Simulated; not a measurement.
Surface energy of the (11-23) surface of hcp Y in its 1x1 cell, outermost plane spacing 0.66 Å in the ideal cut, worked from total energies, which count from the potentials' own zero.

Calculation: LDA, at the PBE geometry (plane waves to 420 eV, PAW).

Set-up: 16 atoms, 9.9 Å thick at the start (thin: gaps and levels are the slab's own); mesh 7x5x1; 0.1 eV smearing; dipole correction on; single point; on the structure that PBE left under its start's symmetry; no spin, no spin-orbit, no U.

```
quantity                                             value
------------------------------------------  --------------
slab, Y16                                   -59920.6220 eV
bulk cell, Y2, on the slab's in-plane mesh   -7491.0434 eV
area of one face                                 50.012 Å²
```

Q: What surface energy follows, as the mean over the slab's two faces?

A: the slab holds N = 8 bulk cells, so E(slab) − N·E(bulk) = 7.725 eV. Divided by 2A = 100.02 Å² this is 77.2 meV/Å², and with 1 eV/Å² = 16.02 J/m², γ = 1.24 J/m².
